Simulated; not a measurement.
Base system: Gd in the hcp (Mg type) structure (space group P6_3/mmc, No. 194; a = 3.6553 Å, c = 5.8481 Å; ferromagnetic; relaxed with 0.1 eV smearing). Axes: x lies along a and z along c of the hexagonal cell.

(Cell as relaxed with PBE.)

Levels (PAW, earlier PAW set): PBE (420 eV, scalar-relativistic without spin-orbit coupling); PBEsol (420 eV, without spin-orbit coupling).

Each level relaxes its own structure.

```json
[
 {"base": "volume per atom", "PBE": "33.84 Å³", "PBEsol": "31.44 Å³"},
 {"base": "lattice parameter a", "PBE": "3.655 Å", "PBEsol": "3.569 Å"},
 {"base": "band gap", "PBE": "zero", "PBEsol": "zero"},
 {"base": "largest site moment", "PBE": "7.32 μB", "PBEsol": "7.28 μB"}
]
```

The change: tensor shear ε_yz = +2.39 % (engineering shear γ = 0.0478), atoms relaxed at fixed cell.

```csv
quantity,PBE,PBEsol
"stress (xx, yy, zz, yz, xz, xy; compression positive)","(0.0, 0.0, 0.1, -1.0, 0.0, 0.0) GPa","(0.0, -0.1, 0.1, -1.0, 0.0, 0.0) GPa"
energy relative to the base (free energy F),+5.1 meV/atom,+4.8 meV/atom
shortest interatomic distance,3.529 Å,3.442 Å
magnetic state,ferromagnetic,ferromagnetic
```

PBE's shortest interatomic distance lies 0.087 Å above PBEsol's (2.5 %); the two agree on the magnetic state. Neither level is exact; PBEsol is the comparison here, not a measurement.

Other magnetic orders, which the real material may have, were not ruled out. The state of the 4f shell was not checked for lower solutions. The cells carry an imposed strain or load. Stability against distortions was not tested.
